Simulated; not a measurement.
Functionals compared on the (310) surface of fcc La in its 1x1 cell, outermost plane spacing 0.84 Å in the ideal cut, in the program (plane waves, PAW). The structure was relaxed with PBE; the other rows are single points on it, each with its references at the same level. Cutoff 420 eV (500 eV for r2SCAN).

Set-up: 13 atoms, 10.0 Å thick at the start (thin: gaps and levels are the slab's own); mesh 7x5x1; 0.1 eV smearing; dipole correction on; all atoms relaxed; held to the start's symmetry, so lower structures may exist; no spin, no spin-orbit, no U. These notes are the PBE run's.

```tsv
functional	surface energy (J/m²)	work function of the top face (eV)	rough cost of the single point
PBE	0.83	2.84	–
LDA	0.98	3.05	about 90 core-seconds (a rough figure)
PBEsol	0.93	2.89	roughly 90 core-seconds
RPBE	0.74	2.71	very roughly 100 core-seconds
r2SCAN	0.85	2.80	very roughly 3 core-minutes
```

The program is a quantum-chemistry and plane-wave code.
